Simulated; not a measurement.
Response to strain in CsSnI3

Take CsSnI3 in the cubic perovskite structure (space group Pm-3m, No. 221) as the base.

```
CELL_PARAMETERS angstrom
      6.27122     0.00000     0.00000
      0.00000     6.27122     0.00000
      0.00000     0.00000     6.27122
ATOMIC_POSITIONS crystal
  Cs 0.00000 0.00000 0.00000
  Sn 0.50000 0.50000 0.50000
  I  0.00000 0.50000 0.50000
  I  0.50000 0.50000 0.00000
  I  0.50000 0.00000 0.50000
```

Cartesian axes are those of the cell as printed.

Strains are applied to the cell and any free atomic positions relax; under biaxial strain the out-of-plane vector relaxes too; under stress the whole cell relaxes.

All numbers come from Kohn–Sham DFT with the PBE functional, run with PAW and 420 eV plane waves, no spin-orbit coupling, earlier PAW set.

Notes on the quantities. energy relative to the base: free energy F.

| change | band gap | energy relative to the base | volume per atom | space group |
|---|---|---|---|---|
| base | 0.45 eV | 0 meV/atom | 49.33 Å³ | Pm-3m (No. 221) |
| biaxial strain +1.51 %, plane normal [001], relaxed out of plane | (withheld) | (withheld) | (withheld) | P4/mmm (No. 123) |
| uniaxial strain ε_xx = +5.48 % | 0.45 eV | +12 meV/atom | 52.03 Å³ | P4/mmm (No. 123) |
| uniaxial strain ε_yy = +2.74 % | 0.45 eV | +2.9 meV/atom | 50.68 Å³ | P4/mmm (No. 123) |
| uniaxial stress, 5 GPa compression along z | zero | +58 meV/atom | 46.47 Å³ | P4/mmm (No. 123) |
| uniaxial stress, 5 GPa compression along x | zero | +58 meV/atom | 46.47 Å³ | P4/mmm (No. 123) |
| tensor shear ε_xy = −1.29 % | 0.43 eV | +0.5 meV/atom | 49.32 Å³ | Cmmm (No. 65) |
| uniaxial stress, 8 GPa compression along z | zero | +126 meV/atom | 45.35 Å³ | P4/mmm (No. 123) |

### Question
Some entries are withheld; estimate them.

### Answer

- biaxial strain +1.51 %, plane normal [001], relaxed out of plane, band gap: 0.53 eV
- biaxial strain +1.51 %, plane normal [001], relaxed out of plane, energy relative to the base: +1.8 meV/atom
- biaxial strain +1.51 %, plane normal [001], relaxed out of plane, volume per atom: 50.76 Å³

A case with no gap was solved on a k-mesh chosen for an insulator, which is coarse for it. Spin-orbit coupling, missing from the scalar runs, can matter with I. Stability under load was not tested beyond the relaxation. All final runs are without spin polarisation. Many cubic perovskites are stable only at high temperature; tilts and polar distortions were not tested. A zero or small gap of CsSnI3 under uniaxial stress, 5 GPa compression along z, CsSnI3 under uniaxial stress, 5 GPa compression along x and CsSnI3 under uniaxial stress, 8 GPa compression along z can be the functional's error rather than a property of the material.
